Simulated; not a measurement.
For CdI2 (P6₃mc, No. 186; start mp-28248; the layered 4H polytype, a measured phase), LDA (plane waves, PAW) gives:

lattice parameter a: 4.164 Å
lattice parameter c: 13.308 Å

**Question.** What does PBE-D4 (plane waves, PAW) give for the same quantities?

**Answer.** 
- lattice constant a: 4.239 Å (goes up by 1.8 %)
- lattice parameter c: 13.635 Å (increases by 2.5 %)

Changes are worked out from the printed values.

Unless a cell is named, each level is at its own relaxed cell (LDA 33.30, PBE-D4 35.36 Å³/atom).

Caveats: the relaxation could not lower the start's symmetry, so the cell can be a saddle point above a distorted one (LDA, PBE-D4). The program's density-functional and Hartree–Fock values are scalar-relativistic unless marked +SOC, with PAW data made under PBE.

A start named mp-… is a Materials Project structure.
